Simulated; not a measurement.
Terminations of the (100) surface of rock-salt TiC, measured from the surface 'clean 1x1'. Atoms come from or go to: Al: fcc Al, Hf: hcp Hf, Nb: bcc Nb, Ti: hcp Ti, V: bcc V, W: bcc W, Y: hcp Y, Zr: hcp Zr. ΔE is the energy of forming the row's surface from that one (negative: more stable at these reservoirs); the vacuum level's shift is aligned on the shared bottom. No zero-point or thermal terms. These are constructed structures in small cells; real faces may alloy, dewet or reconstruct in larger ones, and not all known structures of the face are among them. Slabs of about 13 Å, Fermi-Dirac smearing of 0.1 eV. Bottom of the slabs: a bare face, its two planes held. Relaxed from the named starts with such symmetry as they have, on meshes of like density; energies extrapolated to zero smearing; spin only where a row says so; no spin-orbit coupling, no U. Brackets mark spin-polarised runs, whose order is one that fits the cell. A dash marks a value that is undefined for that row (no clear gap, or no work function of a gapped slab) or was not read reliably on its mesh.

Method: PBE (plane waves to 420 eV, PAW).

```tsv
surface	atoms added per 1x1	ΔE per 1x1 (eV)	shift of the vacuum level (eV)	work function (eV)
Zr on all Ti sites of the top plane	-1 Ti, +1 Zr	(withheld)	-0.81	3.71
V on half the Ti sites of the top plane, c(2x2) [spin start, no net moment]	-0.5 Ti, +0.5 V	0.30	-0.19	4.31
W on all Ti sites of the second plane	-1 Ti, +1 W	1.58	-0.50	3.92
a layer of W, one atom over each Ti (start; on relaxing, the C of the top TiC plane rose into the W layer, leaving a WC plane over a plane of Ti alone)	+1 W	3.02	0.36	4.93
V on all Ti sites of the top plane [spin start, no net moment]	-1 Ti, +1 V	0.76	-0.19	4.34
Nb on half the Ti sites of the top plane, c(2x2)	+0.5 Nb, -0.5 Ti	-0.01	-0.53	3.97
Hf on half the Ti sites of the top plane, c(2x2)	+0.5 Hf, -0.5 Ti	0.05	-0.44	4.05
Y on all Ti sites of the second plane (1 C–Ti bonds broke)	-1 Ti, +1 Y	3.67	0.70	5.16
Zr on all Ti sites of the second plane	-1 Ti, +1 Zr	(withheld)	0.09	4.61
W on half the Ti sites of the top plane, c(2x2)	-0.5 Ti, +0.5 W	0.37	-0.56	3.94
a layer of Al, one atom over each Ti	+1 Al	1.08	-0.73	3.77
V on all Ti sites of the second plane [spin start, no net moment]	-1 Ti, +1 V	(withheld)	-0.37	4.11
```

Problem. Some entries are withheld; supply them.

Solution. 
- Zr on all Ti sites of the top plane, ΔE per 1x1 (eV): 0.50
- Zr on all Ti sites of the second plane, ΔE per 1x1 (eV): 0.77
- V on all Ti sites of the second plane [spin start, no net moment], ΔE per 1x1 (eV): 0.84
